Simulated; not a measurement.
In a bare Li wire along [100], 5 atoms a period, spin-degenerate bands cross the Fermi level 3 times between Γ and the zone edge.

These are PBE (plane waves to 420 eV, PAW) values and carry that method's errors. Mesh 1×1×18. No spin polarisation. One-dimensional cell, images about 11 Å apart. An idealised model, cut from the bulk lattice. Symmetry and one short period hold its shape; lower forms weren't sought.

### Question
What are the conductance and the two-terminal resistance of a perfect, endless piece?

### Answer
Each crossing on the half of the zone with k > 0 has a partner at −k, so it gives one mode in each direction. Counting spin there are 6 modes, each carrying e²/h = 38.74 μS. G = 6 × 38.74 = 232.4 μS and R = 1/G = 4.30 kΩ, whatever the length. Scattering by phonons, roughness and contacts can only raise R.
